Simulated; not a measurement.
```yaml
crystal:
  lattice:
    - [2.70767, 0.00000, 0.00000]
    - [-1.35383, 2.34491, 0.00000]
    - [0.00000, 0.00000, 13.08676]
  atoms:
    - { symbol: Ru, position: [0.00000, 0.00000, 0.00000] }
    - { symbol: Ru, position: [0.66667, 0.33333, 0.16305] }
    - { symbol: Ru, position: [0.33333, 0.66667, 0.33695] }
    - { symbol: Ru, position: [0.00000, 0.00000, 0.50000] }
    - { symbol: Ru, position: [0.33333, 0.66667, 0.66305] }
    - { symbol: Ru, position: [0.66667, 0.33333, 0.83695] }
```

Computed with PBE (plane waves to 420 eV, PAW). Spin–orbit coupling is left out; the runs are not spin-polarised. Its k-point mesh 27×27×8, Fermi–Dirac width 0.1 eV.

### Question
Which polytype is this, and how does it compare with the cubic form?

### Answer
Ru 6H (hcchcc), stacking ACBABC, hexagonality 33 %, space group P6_3/mmc (a stacking that need not occur in nature); -37 meV/atom against 3C, layer spacing over a = 0.8055 (ideal 0.8165).
